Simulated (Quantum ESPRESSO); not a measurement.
A series of runs on Sr₂InPd₂ (C2/c, 10 atoms in the cell)

```cif
data_In2Pd4Sr4
_chemical_formula_sum 'Sr4 Pd4 In2'
_space_group_name_H-M_alt 'P 1'
_space_group_IT_number 1
_cell_length_a 6.04976
_cell_length_b 6.04976
_cell_length_c 8.30600
_cell_angle_alpha 101.828
_cell_angle_beta 101.828
_cell_angle_gamma 59.839
loop_
_space_group_symop_operation_xyz
  'x, y, z'
loop_
_atom_site_label
_atom_site_type_symbol
_atom_site_fract_x
_atom_site_fract_y
_atom_site_fract_z
_atom_site_occupancy
Sr1 Sr 0.21184 0.49104 0.35214 1
Sr2 Sr 0.50896 0.78816 0.14786 1
Sr3 Sr 0.78816 0.50896 0.64786 1
Sr4 Sr 0.49104 0.21184 0.85214 1
Pd1 Pd 0.99746 0.26880 0.00301 1
Pd2 Pd 0.73120 0.00254 0.49699 1
Pd3 Pd 0.00254 0.73120 0.99699 1
Pd4 Pd 0.26880 0.99746 0.50301 1
In1 In 0.86550 0.13450 0.25000 1
In2 In 0.13450 0.86550 0.75000 1
```

Base run A: PBEsol, GBRV 1.5 ultrasoft (PBESOL) pseudopotentials in Quantum ESPRESSO, self-consistent single point.

Its settings: ecutwfc = 40 Ry; ecutrho = 320 Ry; occupations = smearing; smearing = gauss; degauss = 0.0073499 Ry; K_POINTS = automatic 3 3 2 0 0 0; conv_thr = 1e-09 Ry.

The starting cell comes from a database of published, mostly measured structures (it also holds non-ambient and calculated ones), without a prior relaxation at this level. Spin polarisation is off. Without a gap this mesh is coarse (it stands for a supercell whose shortest vector is 17 Å).

ΔF is the free energy per atom less that of run A. 

Run A gave: pressure (GPa) -1.81; largest force (eV/Å) 0.146; iterations 14.

Runs:
- B: mixing_ndim = 2
- C: mixing_ndim = 4
- D: mixing_ndim = 6
- E: mixing_ndim = 12
- F: mixing_ndim = 16
- G: mixing_ndim = 20

### Question
Which runs reach the base run's state, and which is quickest in iterations?

### Answer
Runs B, C, D, E, F, G reached the same state as A (within 1 meV/atom). C and D tie with A as the quickest, at 14 iterations.

```
run  ΔF (meV/atom)  pressure (GPa)  largest force (eV/Å)  iterations
---  -------------  --------------  --------------------  ----------
A             0.00           -1.81                 0.146          14
B             0.00           -1.81                 0.146          16
C             0.00           -1.81                 0.146          14
D             0.00           -1.81                 0.146          14
E             0.00           -1.81                 0.146          16
F             0.00           -1.80                 0.146          15
G             0.00           -1.80                 0.146          15
```
